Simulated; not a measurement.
**NbN with two functionals, pressure 30 GPa**

The reference is NbN in the rock salt structure (space group Fm-3m, No. 225; a = 4.4212 Å).

(Cell as relaxed with PBE.)

Levels (PAW, earlier PAW set): PBE (420 eV, without spin-orbit coupling); r2SCAN (500 eV, scalar-relativistic without spin-orbit coupling).

Each level relaxes its own structure.

```tsv
base	PBE	r2SCAN
volume per atom	10.80 Å³	10.73 Å³
lattice parameter a	8.355 bohr	8.337 bohr
band gap	zero	zero
```

One thing is altered: cell and atoms relaxed at a pressure of 30 GPa.

| quantity | PBE | r2SCAN |
|---|---|---|
| shortest interatomic distance | 4.065 bohr | (withheld) |
| band gap | zero | (withheld) |

Task: What does r2SCAN give?

Result: 
- shortest interatomic distance, r2SCAN: 4.061 bohr
- band gap, r2SCAN: zero

PBE's shortest interatomic distance lies 0.004 bohr above r2SCAN's (0.1 %); the two agree on the band gap. Neither level is exact; r2SCAN is the comparison here, not a measurement.

Load acts through the strain it causes; cell and atoms are relaxed under it. Stability against distortions was not tested. Competing high-pressure phases were not computed. All final runs are without spin polarisation.
